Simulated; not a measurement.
# How far PBE-D3(BJ) and r2SCAN+rVV10 part for BN, tensor shear ε_yz = +1.84 %

Consider BN in the h-BN type structure (space group P6_3/mmc, No. 194; a = 2.506 Å, c = 6.616 Å; layered, stacked along the Cartesian z axis). Axes: x lies along a and z along c of the hexagonal cell.

(Cell as relaxed with PBE-D3(BJ).)

Levels (PAW, earlier PAW set): PBE-D3(BJ) (420 eV, spin-orbit coupling left out); r2SCAN+rVV10 (500 eV, no spin-orbit coupling).

Each level relaxes its own structure.

```csv
base,PBE-D3(BJ),r2SCAN+rVV10
volume per atom,8.99 Å³,8.83 Å³
lattice parameter a,2.506 Å,2.500 Å
band gap,4.24 eV,4.74 eV
```

One thing is altered: a pure shear with ε_yz = ε_zy = 0.0184; the atoms relax in the strained cell.

```json
[
 {"quantity": "energy relative to the base (free energy F)", "PBE-D3(BJ)": "+0.2 meV/atom", "r2SCAN+rVV10": "…"},
 {"quantity": "pressure (mean of the normal stresses, compression positive)", "PBE-D3(BJ)": "-0.06 GPa", "r2SCAN+rVV10": "…"},
 {"quantity": "shortest interatomic distance", "PBE-D3(BJ)": "1.447 Å", "r2SCAN+rVV10": "…"}
]
```

Task: What does r2SCAN+rVV10 give?

Result: 
- energy relative to the base (free energy F), r2SCAN+rVV10: +0.2 meV/atom
- pressure (mean of the normal stresses, compression positive), r2SCAN+rVV10: -0.05 GPa
- shortest interatomic distance, r2SCAN+rVV10: 1.443 Å

PBE-D3(BJ)'s shortest interatomic distance lies 0.0035 Å above r2SCAN+rVV10's (0.2 %); the two agree on the energy relative to the base. Neither level is exact; r2SCAN+rVV10 is the comparison here, not a measurement.

Stability against distortions was not tested.
